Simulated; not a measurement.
Starting structure for S on the (0001) surface of wurtzite GaN (2x2 N adatom at H3; a constructed slab, bottom: 3 H on 4 bottom sites), one in a cell of 36 Å², started at the site 'over Ga at depth 1.1 Å'.

Host crystal: wurtzite GaN, with a band gap (PBE, scalar-relativistic without spin-orbit coupling).

```yaml
crystal:
  lattice:
    - [6.43695, 0.00000, 0.00000]
    - [-3.21848, 5.57456, 0.00000]
    - [0.00000, 0.00000, 32.50000]
  atoms:
    - { symbol: N, position: [0.33363, 0.16637, 0.33318] }
    - { symbol: N, position: [0.83274, 0.16638, 0.33321] }
    - { symbol: N, position: [0.33362, 0.66726, 0.33321] }
    - { symbol: N, position: [0.83335, 0.66665, 0.33094] }
    - { symbol: Ga, position: [0.16669, 0.33331, 0.35248] }
    - { symbol: Ga, position: [0.67403, 0.34816, 0.35132] }
    - { symbol: Ga, position: [0.15184, 0.82597, 0.35132] }
    - { symbol: Ga, position: [0.67410, 0.82590, 0.35124] }
    - { symbol: N, position: [0.16667, 0.33333, 0.41225] }
    - { symbol: N, position: [0.66667, 0.33333, 0.41225] }
    - { symbol: N, position: [0.16667, 0.83333, 0.41225] }
    - { symbol: N, position: [0.66667, 0.83333, 0.41225] }
    - { symbol: Ga, position: [0.33333, 0.16667, 0.43213] }
    - { symbol: Ga, position: [0.83333, 0.16667, 0.43213] }
    - { symbol: Ga, position: [0.33333, 0.66667, 0.43213] }
    - { symbol: Ga, position: [0.83333, 0.66667, 0.43213] }
    - { symbol: N, position: [0.33312, 0.16688, 0.49233] }
    - { symbol: N, position: [0.83456, 0.16848, 0.49280] }
    - { symbol: N, position: [0.33152, 0.66544, 0.49280] }
    - { symbol: N, position: [0.83413, 0.66587, 0.49286] }
    - { symbol: Ga, position: [0.16833, 0.33167, 0.51330] }
    - { symbol: Ga, position: [0.66339, 0.33175, 0.51312] }
    - { symbol: Ga, position: [0.16825, 0.83661, 0.51312] }
    - { symbol: Ga, position: [0.66669, 0.83331, 0.51197] }
    - { symbol: N, position: [0.16996, 0.33004, 0.57403] }
    - { symbol: N, position: [0.65995, 0.32997, 0.57393] }
    - { symbol: N, position: [0.17003, 0.84005, 0.57393] }
    - { symbol: N, position: [0.66659, 0.83341, 0.57190] }
    - { symbol: Ga, position: [0.33334, 0.16666, 0.59999] }
    - { symbol: Ga, position: [0.83436, 0.16897, 0.59168] }
    - { symbol: Ga, position: [0.33103, 0.66564, 0.59168] }
    - { symbol: Ga, position: [0.83445, 0.66555, 0.59162] }
    - { symbol: N, position: [0.33330, 0.16670, 0.66634] }
    - { symbol: N, position: [0.83112, 0.16239, 0.65147] }
    - { symbol: N, position: [0.33761, 0.66888, 0.65147] }
    - { symbol: N, position: [0.83120, 0.66880, 0.65142] }
    - { symbol: Ga, position: [0.14780, 0.35220, 0.67976] }
    - { symbol: Ga, position: [0.70424, 0.35218, 0.67976] }
    - { symbol: Ga, position: [0.14782, 0.79576, 0.67976] }
    - { symbol: Ga, position: [0.66668, 0.83332, 0.66007] }
    - { symbol: H, position: [0.33200, 0.16800, 0.30162] }
    - { symbol: H, position: [0.83602, 0.16807, 0.30164] }
    - { symbol: H, position: [0.33193, 0.66398, 0.30164] }
    - { symbol: N, position: [0.99993, 0.50007, 0.71480] }
    - { symbol: S, position: [0.14780, 0.35219, 0.75111] }
```

Method: PBE (plane waves to 420 eV, PAW).

Slab: 45 atoms, 13.4 Å thick at the start with caps and adatoms under the adsorbate (thin: gaps and levels are the slab's own); k 4x4x1, smearing 0.01 eV, dipole-corrected; 23 atoms held, the rest relaxed; start symmetry kept, larger cells not searched; spin-polarised, no spin-orbit, no U, no dispersion correction. Held atoms (counted from 1): 1, 2, 3, 4, 5, 6, 7, 8, 9, 10, 11, 12, 13, 14, 15, 16, 17, 18, 19, 20, 41, 42, 43.

Which atoms move most when this structure relaxes, how far, and what energy is gained?

the energy falls by 1.53 eV; the adsorbate paired with a surface N atom. The run ends with a moment of 0.0 μB a cell. At the end it is bonded to Ga + N. In PBE it is, or lies within 0.03 eV of, the lowest of the starts that converged. Moves over a fifth of the largest (Å, atoms counted from 1):

```tsv
atom	Δx	Δy	Δz
S45	-0.58	0.34	-0.28
N44	-0.52	0.30	0.15
Ga37	0.25	-0.14	0.00
N33	0.10	-0.06	-0.16
```

Path of the relaxation:

```csv
step,E − E_final (eV)
1,1.529
2,0.988
3,0.621
4,0.302
5,0.047
6,0.016
7,0.000
8,0.000
```
